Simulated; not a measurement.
Results of LDA (plane waves, PAW) for white tin (β-Sn).

Settings: plane-wave cutoff 520 eV, 24×24×24 k mesh, Fermi–Dirac smearing of the program's default width, scalar-relativistic PAW data made under PBE.

Computed at the level's own relaxed cell.

```
Sn
1.0
   -2.89371     2.89371     1.56277
    2.89371    -2.89371     1.56277
    2.89371     2.89371    -1.56277
Sn
2
Direct
  0.00000   0.00000   0.00000
  0.75000   0.25000   0.50000
```

Give the elastic tensor (Voigt notation, GPa, ions relaxed, in the Cartesian axes of the cell as printed).


```
   76.0    64.8    38.1     0.0     0.0     0.0
   64.8    76.0    38.1     0.0     0.0     0.0
   38.1    38.1   102.4     0.0     0.0     0.0
    0.0     0.0     0.0    25.2     0.0     0.0
    0.0     0.0     0.0     0.0    25.2     0.0
    0.0     0.0     0.0     0.0     0.0    26.5
```

Measured, for comparison: elastic constant C11 75.3 GPa, elastic constant C12 61.6 GPa, elastic constant C44 21.9 GPa, elastic constant C33 95.5 GPa (temperature not stated, not corrected to a static lattice; as tabulated in Blaschke (2018), arXiv:1804.01586). Computed less measured: elastic constant C11 +0.9 %, elastic constant C12 +5 %, elastic constant C44 +15 %, elastic constant C33 +7 %. A static lattice is as a rule a little smaller and stiffer than an uncorrected measurement, which can account for part of this in the elastic constant C11, elastic constant C12.

The computed numbers hold no vibrational or temperature effects.

The program is a first-principles code.
